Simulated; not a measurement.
Antifluorite K2S was calculated with r²SCANh (PAW).

Settings: plane-wave cutoff 520 eV, 6×6×6 k mesh, Fermi–Dirac smearing 0.01 eV, scalar-relativistic PAW data made under PBE.

Results at a series of volumes:

```
V (Å³/atom)  E − E_lowest (meV/atom)
-----------  -----------------------
32.092                          5.81
33.073                          0.95
33.781                          0.00
34.626                          1.33
35.470                          5.01
```

Problem. Fit the third-order Birch–Murnaghan equation and give B0 and B′.

Solution. V0 = 33.768 Å³/atom, B0 = 20.4 GPa, B′ = 4.4 (fit to the energies at full precision).

Measured, for comparison: equilibrium volume per atom 33.65 Å³/atom (temperature not stated, no zero-point or thermal correction; as tabulated in Syrotyuk et al. (2015), arXiv:1510.06546). Computed (rounded) less measured: equilibrium volume per atom +0.4 %.

Computing time: roughly 16 core-minutes.
